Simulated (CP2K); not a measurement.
```
HgI2
1.0
    4.44855     0.00000     0.00000
   -1.71329     4.10539     0.00000
    0.00000     0.00000    13.90428
Hg I
2 4
Direct
  0.65651   0.34349   0.00125
  0.34349   0.65651   0.50125
  0.60265   0.39735   0.63110
  0.39735   0.60265   0.13110
  0.08497   0.91503   0.37094
  0.91503   0.08497   0.87094
```

Level of theory: LDA (Pade form), GPW, DZVP-MOLOPT-PBE-GTH basis, GTH-PBE potentials (POTENTIAL_UZH) (CP2K).

The set-up and first iterations of a CP2K log for HgI2 (Cmc2_1, 6 atoms in the cell):

```
 GLOBAL| Method name                                                        CP2K
 GLOBAL| Project name                                                       calc
 GLOBAL| Run type                                                   ENERGY_FORCE

 CELL| Volume [angstrom^3]:                                           253.933881
 CELL| Vector a [angstrom]:       4.449     0.000     0.000   |a| =     4.448546
 CELL| Vector b [angstrom]:      -1.713     4.105     0.000   |b| =     4.448546
 CELL| Vector c [angstrom]:       0.000     0.000    13.904   |c| =    13.904282
 CELL| Angle (b,c), alpha [degree]:                                    90.000000
 CELL| Angle (a,c), beta  [degree]:                                    90.000000
 CELL| Angle (a,b), gamma [degree]:                                   112.652137
 CELL| Numerically orthorhombic:                                              NO
   [... lines left out ...]
 BRILLOUIN| K-point symmetry accuracy                               0.100000E-05
 BRILLOUIN| K-Point point group symmetrization                               OFF
 BRILLOUIN| Wavefunction type                                            COMPLEX
 BRILLOUIN| List of Kpoints [2 Pi/Bohr]                                       10
 BRILLOUIN| Number           Weight            X              Y              Z
 BRILLOUIN|     1           0.12500       -0.25000       -0.25000        0.00000
 BRILLOUIN|     2           0.12500       -0.25000        0.00000        0.00000
 BRILLOUIN|     3           0.12500       -0.25000        0.25000        0.00000
   [... 7 lines left out ...]
 *******************************************************************************

 Extrapolation method: initial_guess

 Re-scaling the density matrix to get the right number of electrons
                  # Electrons              Trace(P)               Scaling factor
                           52                52.000                        1.000

 Number of electrons:                                                         52
 Number of occupied orbitals:                                                 26
 Number of molecular orbitals:                                                35

 Number of orbital functions:                                                102
 Number of independent orbital functions:                                    102
 SCF WAVEFUNCTION OPTIMIZATION

  Step     Update method      Time    Convergence         Total energy    Change
     1 NoMix/Diag. 0.30E+00      -     1.98268957      -127.9910129974 -1.28E+02
     2 Broy./Diag. 0.30E+00      -     0.02211263      -129.3294329253 -1.34E+00
     3 Broy./Diag. 0.30E+00      -     0.08113488      -128.5575512486  7.72E-01
     4 Broy./Diag. 0.30E+00      -     0.03575868      -127.9007778180  6.57E-01
     5 Broy./Diag. 0.30E+00      -     0.01848307      -127.8839372076  1.68E-02
     6 Broy./Diag. 0.30E+00      -     0.00195061      -127.9143515621 -3.04E-02
```

Problem. Will this run converge, and how will it end?

Solution. The run converged in 25 iterations. Convergence of the loop says nothing yet on basis, mesh or lower states. It ends on: free energy E − TS -3477.7795 eV; top of the valence band (on the code's own zero) 1.09 eV; gap on the k-point mesh 2.18 eV; pressure -0.02 GPa; largest force (vector length) 0.421 eV/Å. The log goes on:

```
   [... 15 lines left out ...]
    22 Broy./Diag. 0.30E+00      -     0.00000085      -127.8060394171 -1.74E-06
    23 Broy./Diag. 0.30E+00      -     0.00000022      -127.8060397944 -3.77E-07
    24 Broy./Diag. 0.30E+00      -     0.00000043      -127.8060383529  1.44E-06
    25 Broy./Diag. 0.30E+00      -     0.00000005      -127.8060382044  1.49E-07
  *** SCF run converged in    25 steps ***

  Overlap energy of the core charge distribution:               0.00000003108276
  Self energy of the core charge distribution:               -241.25971502410189
  Core Hamiltonian energy:                                     63.31469732425474
  Hartree energy:                                              70.66371319294979
  Exchange-correlation energy:                                -20.52473372855852

  Total energy:                                              -127.80603820437312

                     Mulliken Population Analysis

 #  Atom  Element  Kind  Atomic population                           Net charge
       1     Hg       1         11.952471                              0.047529
       2     Hg       1         11.952471                              0.047529
       3     I        2          7.022527                             -0.022527
   [... lines left out ...]
 FORCES| Total atomic force                                       1.78536092E-05

 STRESS| Analytical stress tensor [bar]
 STRESS|                        x                   y                   z
 STRESS|      x        1.41789408903E+03  -7.45119247603E+03  -2.57775188860E-03
 STRESS|      y       -7.45119247603E+03  -4.80133121736E+03  -4.31858728677E-03
 STRESS|      z       -2.57775188860E-03  -4.31858728677E-03   2.79816832621E+03
 STRESS| 1/3 Trace                                            -1.95089600707E+02
```

For comparison: a first run (DFT PBEsol, GPW, DZVP-MOLOPT-PBE-GTH basis, GTH-PBE potentials (POTENTIAL_UZH)) was changed to give this one (XC_FUNCTIONAL: PBE:PBESOL → PADE), and from it to this one the pressure goes from 0.79 to -0.02 GPa, the largest force goes from 0.436 to 0.421 eV/Å and the gap on the mesh goes from 2.245 to 2.182 eV.

The starting cell comes from a database of computed structures (which also holds hypothetical and non-ambient phases and stackings), without a prior relaxation at this level. Its lattice was rescaled by a random factor within 2.5 % of one. Spin-orbit coupling is off. Values carry the incompleteness of an atom-centred basis. The potentials were made for another functional than the one used.

The run was DFT LDA (Pade form), GPW, DZVP-MOLOPT-PBE-GTH basis, GTH-PBE potentials (POTENTIAL_UZH). Main settings of its input:

- CUTOFF = 500 Ry
- REL_CUTOFF = 40 Ry
- KPOINTS/SCHEME = MONKHORST-PACK 4 4 1
- GAMMA_CENTERED = T
- XC_FUNCTIONAL = PADE
- Hg/BASIS_SET = DZVP-MOLOPT-PBE-GTH-q12
- Hg/POTENTIAL = GTH-PBE-q12
- I/BASIS_SET = DZVP-MOLOPT-PBE-GTH-q7
- I/POTENTIAL = GTH-PBE-q7
- METHOD = GPW
- EPS_DEFAULT = 1e-10
- NGRIDS = 5
